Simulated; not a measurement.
Unnamed-code run on NiF2 (I4_1/amd, 6 atoms in the cell): self-consistent single point

Method of the run: LDA (PW92)+U, default PAW files made with PBE (plane waves; the unnamed code).

This input was run:

Unnamed-code input:
```yaml
# NiF2
crystal:
  lattice:
    - [-1.851951, 1.851951, 4.655076]
    - [1.851951, -1.851951, 4.655076]
    - [1.851951, 1.851951, -4.655076]
  atoms:
    - { symbol: Ni, position: [0.500000, 0.500000, 0.000000], spin: 2.0 }
    - { symbol: Ni, position: [0.250000, 0.750000, 0.500000], spin: 2.0 }
    - { symbol: F, position: [0.291900, 0.291900, 0.000000] }
    - { symbol: F, position: [0.041900, 0.541900, 0.500000] }
    - { symbol: F, position: [0.458100, 0.958100, 0.500000] }
    - { symbol: F, position: [0.708100, 0.708100, 0.000000] }
basis:
  ecutwfc: 420.0 eV
kpoints:
  mp_grid: { grid: [10, 10, 10] }
hamiltonian:
  xc: lda
  pseudopotentials: { kind: paw }
  hubbard: { sites: [{ species: Ni, l: d, u_eff: 6.2 }] }
magnetization:
  spin_polarized: true
scf:
  occupations: { method: methfessel_paxton, width: 0.2 eV }
output:
  forces: true
  eigenvalues: true
  stress: true
```

Output, abridged:

```
basis.fft_grid_basis auto: the FFT boxes are laid along the combinations [[1, 0, 1], [0, 1, 1], [0, 0, 1]] of the cell's own vectors, 3.704, 3.704 and 5.341 Å …
Ni: projections on atomic orbitals take those of the free atom [Ne] 3s2 3p6 3d8 4s2, of charge +0.00 (hamiltonian.pseudopotentials.projection_atoms) …
F: projections on atomic orbitals take those of the free atom [He] 2s2 2p5, of charge +0.00 (hamiltonian.pseudopotentials.projection_atoms) …
Pseudopotentials: kind: paw
Pseudopotential: Ni, paw, valence charge 18
Pseudopotential: F, paw, valence charge 7
Crystal: 6 atoms, lattice volume = 63.862 Å³
Basis set: ecut = 420 eV, 1243 PW (Γ), FFT grids on a1+a3, a2+a3, a3
Bands: 41, of which v1, the nominal top of the filled ones, is band 32 counted from 1 (31 counted from 0)
Symmetry: 16 space group operations
Space group: I41/amd (ITA 141), of the structure as read, at distance tolerance 4.0e-5 Å
Magnetic group: BNS 141.551 (UNI 1211), of the structure as read, at distance tolerance 4.0e-5 Å
k-points: 102 of 1000
PAW frozen core: Ni, regenerated for the run's functional, and the local potential with it
PAW frozen core: F, regenerated for the run's functional, and the local potential with it
Initial density: superposition of atomic densities (chi_scale 0.1, normalization cell, long waves kept (reshape's long-wave potential 0.03 eV rms))
Starting moments: Σ|m| = 4 μB on 2 of 6 sites
Initial wavefunctions: pseudopotential atomic-orbital guess
Eigensolver: davidson
Functional: x = slater, c = lda
SCF iter   1: F=—  HF=-14742.994318 eV  |F-HF|=—  |Δ(HF+E_count)|=         —  Δρ=4.41e-1 (↑1.60e-1 ↓4.41e-1)  dr2=1.69e2  dr2_m=1.42e1  M=1.026 μB ∫|m|=1.030 μB  β_m=0.30  ethr=3.10e-3  ⟨swp⟩=5.6  Hψ=31473  notcnv=0  defer=6
all-band conjugate gradients solve this SCF's bands
preconditioner: auto → Kerker (q_TF=auto, 2.729 Å⁻¹)
spin=Collinear: Kerker preconditioning applied to the charge; magnetization (m = ρ↑ − ρ↓) channel mixes plain (no charge-response kernel on spin).
SCF iter   2: F=—  HF=-14714.334507 eV  |F-HF|=—  |Δ(HF+E_count)|=    2.87e1  Δρ=7.07e-2 (↑4.40e-2 ↓7.07e-2)  dr2=5.58e0  dr2_m=5.76e-1  M=3.307 μB ∫|m|=3.309 μB  β_m=0.30  ethr=3.10e-3  ⟨swp⟩=4.0  Hψ=22631  notcnv=0  defer=494
SCF iter   3: F=—  HF=-14713.936681 eV  |F-HF|=—  |Δ(HF+E_count)|=   3.98e-1  Δρ=6.15e-2 (↑4.54e-2 ↓6.15e-2)  dr2=2.10e0  dr2_m=8.88e-1  M=3.902 μB ∫|m|=3.911 μB  β_m=1.00  ethr=3.10e-3  ⟨swp⟩=2.5  Hψ=13819  notcnv=0  defer=595
   [... lines left out ...]
SCF iter  21: F=—  HF=-14717.251034 eV  |F-HF|=—  |Δ(HF+E_count)|=   4.74e-7  S|Δr|=    0.00e0  Δρ=2.57e-5 (↑2.57e-5 ↓2.48e-5)  dr2=1.10e-6  dr2_m=3.06e-9  M=4.000 μB ∫|m|=4.031 μB  β_m=0.64  ethr=2.08e-9  ⟨swp⟩=2.0  Hψ=13996  notcnv=0  defer=202
iter 22 met the thresholds in force, and the SCF goes on: an eigenvalue changes by 0.88 meV, over its tolerance of 0.50 meV (output.eigenvalues, Limitations)
SCF iter  22: F=-14717.251033 eV  HF=-14717.251033 eV  |F-HF|=3.81e-8  |Δ(HF+E_count)|=   4.08e-7  S|Δr|=    0.00e0  Δρ=4.58e-6 (↑4.58e-6 ↓3.40e-6)  dr2=2.86e-8  dr2_m=2.92e-10  M=4.000 μB ∫|m|=4.031 μB  β_m=0.82  ethr=1.56e-10  ⟨swp⟩=7.7  Hψ=41567  notcnv=0
SCF iter  23: F=-14717.251033 eV  HF=-14717.251033 eV  |F-HF|=1.67e-10  |Δ(HF+E_count)|=   1.16e-8  S|Δr|=    0.00e0  Δρ=4.66e-7 (↑4.66e-7 ↓2.86e-7)  dr2=2.09e-10  dr2_m=7.40e-12  M=4.000 μB ∫|m|=4.031 μB  ethr=4.46e-11  ⟨swp⟩=2.0  Hψ=27053  notcnv=0
SCF 1 converged in 23 iterations: F = -14717.251033 eV  dr2 = 2.09e-10
WARN: an SCF from antiferromagnetic starting moments (-2.00, 2.00, 0.00, 0.00, 0.00, 0.00 Bohr magnetons, atom by atom) was not made, by what the run has read …
Stability not checked (fill_not_monotonic)
SCF converged after 23 iterations
an eigenvalue changed by more than its tolerance at an iteration that met the thresholds in force, so the SCF went on 1 time …
Magnetization: 4.0000 μB (34.0000 up, 30.0000 down)
Absolute magnetization: 4.0281 μB (∫|ρ↑−ρ↓|, with the PAW one-centre terms)
Spin contamination: 0.0029 ħ² per cell (⟨S²⟩ above its minimum at these occupations)
Per-site moments (μB) at R_I (Å): [(1.6987562375419858, 0.780693374461673), (1.6987562375419867, 0.780693374461673), (0.10018168802393242, 0.780693374461673), (0.10018168802393257, 0.780693374461673), (0.10018168802393232, 0.780693374461673), [...]
Free energy (F): -14717.251033 eV
Harris-Foulkes:  -14717.251033 eV  (|F-HF|=1.67e-10)
Internal energy: -14717.251033 eV  (E = F + TS)
E sigma→0 (E₀):  -14717.251033 eV
Fermi energy:    8.077848 eV
Step filling:    the computed levels leave a gap of 3.8913 eV = 19.5 smearing widths
--- Per-component energies (eV) ---
   [... lines left out ...]
       20.700113       0.000000       0.000000
        0.000000      20.700113       0.000000
        0.000000      -0.000000      14.971714
  P = ⅓ Tr σ = 18.7906 GPa (187.906 kbar)
  The stress holds the Pulay correction. Without it, at fixed plane waves, as pw.x and ABINIT print it: P = 17.6827 GPa
--- Band table (eV; the first three rows and the last of 204) ---
  k-point 0 ↑: bands = ["-96.1805", "-96.1788", "-57.0206", "-57.0005", "-56.9809", "-56.9809", "-56.9765", "-56.9765", "-16.8454", "-16.1007", "-15.9203", "-15.5728", "-1.0626", "-0.7150", "-0.7150", "-0.1240", "0.8963", "1.4189", "1.4189", [...]
  k-point 1 ↑: bands = ["-96.1805", "-96.1788", "-57.0202", "-57.0012", "-56.9809", "-56.9807", "-56.9768", "-56.9767", "-16.7871", "-16.0888", "-15.9009", "-15.5877", "-1.0547", "-0.8755", "-0.8609", "-0.1365", "0.8763", "1.1733", "1.2103", [...]
  k-point 2 ↑: bands = ["-96.1804", "-96.1789", "-57.0190", "-57.0032", "-56.9810", "-56.9802", "-56.9774", "-56.9770", "-16.6247", "-16.0533", "-15.8563", "-15.6292", "-1.1830", "-1.1525", "-1.0230", "-0.1954", "0.5388", "0.6334", "0.7340", [...]
  k-point 101 ↓: bands = ["-94.0304", "-94.0304", "-54.9280", "-54.9280", "-54.9017", "-54.9017", "-54.8941", "-54.8941", "-16.2578", "-16.2578", "-15.2567", "-15.2567", "-0.1796", "-0.1796", "1.2516", "1.2516", "1.9711", "1.9711", "2.1607", [...]
Occupation matrices written to occupation_matrices
```

The run converged in 23 iterations.

The starting cell was generated: these elements placed on a structure prototype, without a prior relaxation; it need not be a known phase or ordering of this composition. Its lattice was rescaled by a random factor within 2.5 % of one. The magnetic order is the one reached from the typed start; others were not searched systematically. With U or open f shells several self-consistent states can exist. The program warned that, by what it read of turns of the moments, another magnetic order lies lower. With a pressure of about 19 GPa the cell is away from its equilibrium volume at this level. The unnamed code's pressure includes its estimate of the finite-basis (Pulay) stress. Without the estimate this run gives 17.68 GPa.

These are the values that this program gave, and no reference: magnets with a U can end in a higher state.

Cost on one core of a shared machine: roughly 2 min.
